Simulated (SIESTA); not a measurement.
**A self-consistent single point of CsCaH₃ (Pm-3m, 5 atoms in the cell) with SIESTA**

Level of theory: GGA PBEsol, numerical atomic orbitals DZP, PseudoDojo PBEsol standard norm-conserving potentials (rewritten from UPF to PSML) (SIESTA).

Input as run:

```
# files in the folder: Cs.psml Ca.psml H.psml (PseudoDojo PBEsol standard)
SystemName  CsCaH3
SystemLabel siesta

NumberOfAtoms                5
NumberOfSpecies              3
%block ChemicalSpeciesLabel
  1 55 Cs
  2 20 Ca
  3 1 H
%endblock ChemicalSpeciesLabel
LatticeConstant              1.0 Bohr
%block LatticeVectors
     8.732783470    0.000000000    0.000000000
     0.000000000    8.732783470    0.000000000
     0.000000000    0.000000000    8.732783470
%endblock LatticeVectors
AtomicCoordinatesFormat      Ang
%block AtomicCoordinatesAndAtomicSpecies
     0.000000000    0.000000000    0.000000000  1
     2.310595000    2.310595000    2.310595000  2
     2.310595000    0.000000000    2.310595000  3
     0.000000000    2.310595000    2.310595000  3
     2.310595000    2.310595000    0.000000000  3
%endblock AtomicCoordinatesAndAtomicSpecies

XC.functional                GGA
XC.authors                   PBEsol
PAO.BasisSize                DZP
PAO.EnergyShift              0.005 Ry
MeshCutoff                   400 Ry
%block kgrid.MonkhorstPack
    6   0   0  0.0
    0   6   0  0.0
    0   0   6  0.0
%endblock kgrid.MonkhorstPack
OccupationFunction           FD
ElectronicTemperature        10.0 meV

MaxSCFIterations             150
SCF.Mixer.Method             Pulay
SCF.Mixer.Weight             0.25
SCF.Mixer.History            6
SCF.DM.Tolerance             1.0E-05
Diag.ParallelOverK           true
WriteForces                  true
```

The program printed (abridged):

```
reinit: Reading from file input.fdf

reinit: System Name: CsCaH3
reinit: System Label: siesta

coor:   Atomic-coordinates input format  =     Cartesian coordinates
coor:                                          (in Angstroms)

siesta: Atomic coordinates (Bohr) and species
siesta:      0.00000   0.00000   0.00000  1        1
siesta:      4.36639   4.36639   4.36639  2        2
siesta:      4.36639   0.00000   4.36639  3        3
siesta:      0.00000   4.36639   4.36639  3        4
siesta:      4.36639   4.36639   0.00000  3        5

siesta: System type = bulk

initatomlists: Number of atoms, orbitals, and projectors:      5    33    51

siesta: ******************** Simulation parameters ****************************
redata: Spin configuration                          = none
redata: Time-Reversal Symmetry                      = T
redata: Number of Atomic Species                    =        3
redata: Mesh Cutoff                                 =   400.0000 Ry
redata: Net charge of the system                    =     0.0000 |e|
redata: Min. number of SCF Iter                     =        0
redata: Max. number of SCF Iter                     =      150
redata: SCF convergence failure will abort job
redata: SCF mix quantity                            = Hamiltonian
redata: Mix DM or H after convergence               =   F
redata: Recompute H after scf cycle                 =   F
redata: Mix DM in first SCF step                    =   T
redata: No kicks to SCF
redata: DM Mixing Weight for Kicks                  =     0.5000
redata: Require Harris convergence for SCF          =   F
redata: Harris energy tolerance for SCF             =     0.000100 eV
redata: Require DM convergence for SCF              =   T
redata: DM tolerance for SCF                        =     0.000010
redata: Require EDM convergence for SCF             =   F
redata: EDM tolerance for SCF                       =     0.001000 eV
redata: Require H convergence for SCF               =   T
redata: Hamiltonian tolerance for SCF               =     0.001000 eV
redata: Require (free) Energy convergence for SCF   =   F
redata: (free) Energy tolerance for SCF             =     0.000100 eV
redata: Using DFT-D3 dispersion                     =   F
redata: Using Saved Data (generic)                  =   F
redata: Method of Calculation                       = Diagonalization
redata: Electronic Temperature                      =   116.0452 K
redata: Number of TDED substeps                     =        3
redata: Dynamics option                             = Single-point calculation
redata: Save all siesta data in one NC              =   F
redata: ***********************************************************************

%block SCF.Mixers
  Pulay
%endblock SCF.Mixers

%block SCF.Mixer.Pulay
  # Mixing method
  method pulay
  variant stable

  # Mixing options
  weight 0.2500
  weight.linear 0.2500
  history 6
%endblock SCF.Mixer.Pulay

DM_history_depth set to one: no extrapolation allowed by default for geometry relaxation
Size of DM history Fstack: 1
Total number of electrons:    22.000000
Total ionic charge:    22.000000

* ProcessorY, Blocksize:    1  34

* Orbital distribution balance (max,min):    33    33

k-point displ. along   1 input, could be:     0.00    0.50
k-point displ. along   2 input, could be:     0.00    0.50
k-point displ. along   3 input, could be:     0.00    0.50
 Kpoints in:          144 . Kpoints trimmed:          132

siesta: k-grid: Number of k-points = 132
siesta: k-points from Monkhorst-Pack grid
siesta: k-cutoff (effective) =    13.864 Ang
siesta: k-point supercell and displacements
siesta: k-grid:     6     0     0      0.000
siesta: k-grid:     0     6     0      0.000
siesta: k-grid:     0     0     6      0.000

diag: Algorithm                                     = D&C
diag: Parallel over k                               =   F
diag: Use parallel 2D distribution                  =   F
diag: Parallel block-size                           = 34
diag: Parallel distribution                         =     1 x     1
diag: Used triangular part                          = Lower
diag: Absolute tolerance                            =  0.100E-15
diag: Orthogonalization factor                      =  0.100E-05
diag: Memory factor                                 =  1.0000

superc: Internal auxiliary supercell:     5 x     5 x     5  =     125
superc: Number of atoms, orbitals, and projectors:    625   4125   6375

                        Single-point calculation

superc: Internal auxiliary supercell:     5 x     5 x     5  =     125
superc: Number of atoms, orbitals, and projectors:    625   4125   6375

outcell: Unit cell vectors (Ang):
        4.621190    0.000000    0.000000
        0.000000    4.621190    0.000000
        0.000000    0.000000    4.621190

outcell: Cell vector modules (Ang)   :    4.621190    4.621190    4.621190
outcell: Cell angles (23,13,12) (deg):     90.0000     90.0000     90.0000
outcell: Cell volume (Ang**3)        :     98.6873
new_DM -- step:     1
Initializing Density Matrix...

Attempting to read DM from file... Failed...
DM filled with atomic data:

InitMesh: MESH = 60 x 60 x 60 = 216000
InitMesh: Mesh cutoff (required, used) =   400.000   465.904 Ry

stepf: Fermi-Dirac step function

        iscf     Eharris(eV)        E_KS(eV)     FreeEng(eV)     dDmax    Ef(eV) dHmax(eV)
   scf:    1    -1725.729840    -1733.125917    -1733.125917  1.342301 -8.134503  3.936412
   scf:    2    -1734.621550    -1733.910511    -1733.910511  0.133815 -5.553648  2.357718
   scf:    3    -1734.633560    -1734.350241    -1734.350241  0.277388 -3.308985  0.189734
   scf:    4    -1734.350906    -1734.350640    -1734.350640  0.006950 -3.420186  0.023158
   scf:    5    -1734.350687    -1734.350671    -1734.350671  0.004545 -3.430434  0.006126
   scf:    6    -1734.350678    -1734.350675    -1734.350675  0.001911 -3.431180  0.000499
   scf:    7    -1734.350675    -1734.350675    -1734.350675  0.000033 -3.431285  0.000519
   scf:    8    -1734.350675    -1734.350675    -1734.350675  0.000065 -3.431035  0.000112
   scf:    9    -1734.350675    -1734.350675    -1734.350675  0.000008 -3.431097  0.000002

SCF Convergence by DM+H criterion
max |DM_out - DM_in|         :     0.0000081164
max |H_out - H_in|      (eV) :     0.0000020230
SCF cycle converged after 9 iterations

Using DM_out to compute the final energy and forces

siesta: E_KS(eV) =            -1734.3507

siesta: E_KS - E_eggbox =     -1734.3507

siesta: Atomic forces (eV/Ang):
     1    0.000000    0.000000    0.000000
     2    0.000000    0.000000    0.000000
     3   -0.000000   -0.000000   -0.000000
     4   -0.000000   -0.000000   -0.000000
     5   -0.000000   -0.000000   -0.000000
   Tot   -0.000000   -0.000000   -0.000000
   Max    0.000000
   Res    0.000000    sqrt( Sum f_i^2 / 3N )
   Max    0.000000    constrained

Stress tensor Voigt[x,y,z,yz,xz,xy] (kbar):      -16.11      -16.11      -16.11       -0.00       -0.00       -0.00
(Free)E + p*V (eV/cell)    -1733.3583
Target enthalpy (eV/cell)    -1734.3507

siesta: Program's energy decomposition (eV):
siesta: Ebs     =      -455.180126
siesta: Eions   =      2709.843194
siesta: Ena     =       664.591027
siesta: Ekin    =       537.443196
siesta: Enl     =       172.027460
siesta: Eso     =         0.000000
siesta: Edftu   =         0.000000
siesta: DEna    =         9.700263
siesta: DUscf   =         2.001161
siesta: DUext   =         0.000000
siesta: Ex      =      -375.812972
siesta: Ec      =       -34.457615
siesta: Exc     =      -410.270587
siesta: Eharris =     -1734.350675
siesta: Etot    =     -1734.350675
siesta: FreeEng =     -1734.350675

siesta: Stress tensor (static) (eV/Ang**3):
siesta:    -0.010055   -0.000000   -0.000000
siesta:    -0.000000   -0.010055   -0.000000
siesta:    -0.000000   -0.000000   -0.010055

siesta: Cell volume =         98.687347 Ang**3

siesta: Pressure (static):
siesta:                Solid            Molecule  Units
siesta:           0.00010952          0.00010952  Ry/Bohr**3
siesta:           0.01005531          0.01005531  eV/Ang**3
siesta:          16.11037788         16.11037798  kBar
```

The run converged in 9 iterations.

The starting cell comes from a database of computed structures (which also holds hypothetical and non-ambient phases and stackings), without a prior relaxation at this level. Values carry the incompleteness of an atom-centred basis.

Cost on one core of a shared machine: roughly 40 s.
